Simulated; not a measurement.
## BAs under a change: uniaxial strain ε_zz = +2.50 %

Base system: BAs in the zinc blende structure (space group F-43m, No. 216; a = 4.768 Å). Axes: x, y, z lie along the cube axes.

Perturbation: the cell is stretched by 2.50 % along z with no lateral relaxation; the atoms relax in the strained cell.

Level of theory: PBEsol (PAW, no SOC). Settings: 12×12×12 k-points, 0.05 eV Fermi–Dirac smearing.

The space group goes from F-43m (No. 216) to I-4m2 (No. 119) and the shortest interatomic distance increases by 0.017 Å to 2.082 Å. The energy goes up by 7.2 meV/atom and the pressure (mean of the normal stresses, compression positive) goes from zero to -3.30 GPa. The band gap shrinks by 0.16 eV (1.08 eV → 0.92 eV) and the gap character comes out as indirect, Γ → Γ–X (82 % along). The smallest direct gap drops by 0.16 eV (3.25 eV → 3.09 eV) and the electron mass stays 1.1 mₑ along k, 0.21 mₑ across (off the special points). The valence-band top at Γ (three highest levels, from the VBM) becomes 0.00, 0.00, -0.24 eV (base: 0.00, 0.00, 0.00 eV) and the valley order (the lowest conduction-band minima on the path, energy above the VBM, named in the base's zone) goes from a point along ⟨100⟩, about 1.1 Å⁻¹ from Γ 1.08 eV to a point along [010], about 1.1 Å⁻¹ from Γ 0.92 eV; a point along [001], about 1.1 Å⁻¹ from Γ 1.24 eV; L along [111] 2.42 eV. The stress (xx, yy, zz, yz, xz, xy; compression positive) is (-1.58, -1.58, -6.74, 0.00, 0.00, 0.00) GPa.

Final structure:

```
BAs
1.0
    0.00000     2.38395     2.44354
    2.38395     0.00000     2.44354
    2.38395     2.38395     0.00000
B As
1 1
Direct
  0.00000   0.00000   0.00000
  0.25000   0.25000   0.25000
```

Effective masses come from finite differences of ±0.01 Å⁻¹. Along k means along the line from Γ to the band edge. Whether these cells are dynamically stable was not tested. Labels are those of the standard path for the cell's own space group.
